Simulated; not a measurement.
Unnamed-code run on CsZn4P3 (P4/mmm, 8 atoms in the cell): self-consistent single point.

Level of theory: PBEsol, default PAW files made with PBE (plane waves; the unnamed code).

The change in words: the bulk crystal in place of an unrelaxed (001) slab, one cell thick, with vacuum; kpoints.mp_grid.grid: 6 6 1 → 12 12 5. Reference geometry:
```
CsZn4P3
1.0
    4.07464     0.00000     0.00000
    0.00000     4.07464     0.00000
    0.00000     0.00000    22.89551
Cs Zn P
1 4 3
Direct
  0.00000   0.00000   0.46530
  0.50000   0.00000   0.62486
  0.50000   0.00000   0.30574
  0.00000   0.50000   0.62486
  0.00000   0.50000   0.30574
  0.50000   0.50000   0.56911
  0.50000   0.50000   0.36149
  0.00000   0.00000   0.69426
```

Reference input (self-consistent single point, DFT, PBEsol, plane waves, default PAW files made with PBE): basis.ecutwfc = 420 eV; kpoints.mp_grid.grid = 6 6 1; hamiltonian.xc = pbesol; hamiltonian.pseudopotentials = {kind: paw} (the program's default PAW files); scf.occupations.method = fermi_dirac; scf.occupations.width = 0.136 eV. This run's input differs from it in these lines:

Unnamed-code input:
```diff
@@ -4,12 +4,12 @@
     - [0.000000, 4.074642, 0.000000]
-    - [0.000000, 0.000000, 22.895511]
+    - [0.000000, 0.000000, 10.484612]
   atoms:
-    - { symbol: Cs, position_ang: [0.000000, 0.000000, 10.653213] }
-    - { symbol: Zn, position_ang: [2.037321, 0.000000, 14.306512] }
-    - { symbol: Zn, position_ang: [2.037321, 0.000000, 7.000005] }
-    - { symbol: Zn, position_ang: [0.000000, 2.037321, 14.306512] }
-    - { symbol: Zn, position_ang: [0.000000, 2.037321, 7.000005] }
-    - { symbol: P, position_ang: [2.037321, 2.037321, 13.030110] }
-    - { symbol: P, position_ang: [2.037321, 2.037321, 8.276407] }
-    - { symbol: P, position_ang: [0.000000, 0.000000, 15.895506] }
+    - { symbol: Cs, position_ang: [0.000000, 0.000000, 5.242306] }
+    - { symbol: Zn, position_ang: [2.037321, 0.000000, 8.895564] }
+    - { symbol: Zn, position_ang: [2.037321, 0.000000, 1.589048] }
+    - { symbol: Zn, position_ang: [0.000000, 2.037321, 8.895564] }
+    - { symbol: Zn, position_ang: [0.000000, 2.037321, 1.589048] }
+    - { symbol: P, position_ang: [2.037321, 2.037321, 7.619168] }
+    - { symbol: P, position_ang: [2.037321, 2.037321, 2.865444] }
+    - { symbol: P, position_ang: [0.000000, 0.000000, 0.000000] }
 basis:
@@ -17,3 +17,3 @@
 kpoints:
-  mp_grid: { grid: [6, 6, 1] }
+  mp_grid: { grid: [12, 12, 5] }
 hamiltonian:
```

Output (repeated stretches shortened):

```
SCF iter   1: F=—  HF=-20932.010001 eV  |F-HF|=—  |Δ(HF+E_count)|=         —  Δρ=4.64e-3  dr2=5.24e-2  ethr=1.77e-3  ⟨swp⟩=11.4  Hψ=21566  notcnv=0
all-band conjugate gradients solve this SCF's bands
preconditioner: auto → Kerker (q_TF=auto, 2.355 Å⁻¹)
SCF iter   2: F=—  HF=-20931.999361 eV  |F-HF|=—  |Δ(HF+E_count)|=   1.06e-2  Δρ=2.22e-3  dr2=1.75e-2  ethr=7.27e-5  ⟨swp⟩=2.5  Hψ=7394  notcnv=0
   [... lines left out ...]
SCF iter   7: F=—  HF=-20931.994595 eV  |F-HF|=—  |Δ(HF+E_count)|=   2.48e-5  Δρ=5.04e-5  dr2=5.89e-5  ethr=2.77e-7  ⟨swp⟩=1.4  Hψ=3900  notcnv=0
SCF iter   8: F=—  HF=-20931.994573 eV  |F-HF|=—  |Δ(HF+E_count)|=   2.20e-5  Δρ=2.77e-5  dr2=1.11e-5  ethr=8.17e-8  ⟨swp⟩=1.8  Hψ=4039  notcnv=0
SCF iter   9: F=—  HF=-20931.994572 eV  |F-HF|=—  |Δ(HF+E_count)|=   9.14e-7  Δρ=1.17e-5  dr2=2.19e-6  ethr=1.54e-8  ⟨swp⟩=1.8  Hψ=4094  notcnv=0
SCF iter  10: F=-20931.994571 eV  HF=-20931.994571 eV  |F-HF|=7.06e-9  |Δ(HF+E_count)|=   3.17e-7  Δρ=3.11e-6  dr2=3.29e-8  ethr=1.39e-10  ⟨swp⟩=7.5  Hψ=18912  notcnv=0
SCF 1 converged in 10 iterations: F = -20931.994571 eV  dr2 = 3.29e-8
Free energy (F): -20931.994571 eV
Internal energy: -20931.973197 eV  (E = F + TS)
E sigma→0 (E₀):  -20931.983884 eV
Entropy (-TS):   -0.021374 eV (-2.672 meV/atom)
Fermi energy:    7.674871 eV
--- Forces (eV/Å), atoms counted from 1 ---
  atom   1  Cs     0.00000000     0.00000000     0.00000000
  atom   2  Zn     0.00000000     0.00000000     0.10207955
  atom   3  Zn     0.00000000     0.00000000    -0.10207955
  atom   4  Zn     0.00000000     0.00000000     0.10207955
  atom   5  Zn     0.00000000     0.00000000    -0.10207955
  atom   6  P      0.00000000     0.00000000     0.04400738
  atom   7  P      0.00000000     0.00000000    -0.04400738
  atom   8  P     -0.00000000    -0.00000000     0.00000000
--- Stress (GPa, compression-positive) ---
       -2.161958       0.000000       0.000000
        0.000000      -2.161958       0.000000
        0.000000       0.000000      -2.377024
  P = ⅓ Tr σ = -2.2336 GPa (-22.336 kbar)
  The stress holds the Pulay correction. Without it, at fixed plane waves, as pw.x and ABINIT print it: P = -2.2887 GPa
```

The run converged in 10 iterations. Against the reference run the free energy drops by 416 meV/atom and the largest force goes from 1.282 to 0.102 eV/Å.

The starting cell comes from a database of computed structures (which also holds hypothetical and non-ambient phases and stackings), without a prior relaxation at this level. Its lattice was rescaled by up to half a per cent. The unnamed code's pressure includes its estimate of the finite-basis (Pulay) stress. A gap is left out here, as mesh or smearing make it unsure.

Cost on one core of a shared machine: roughly 70 s.
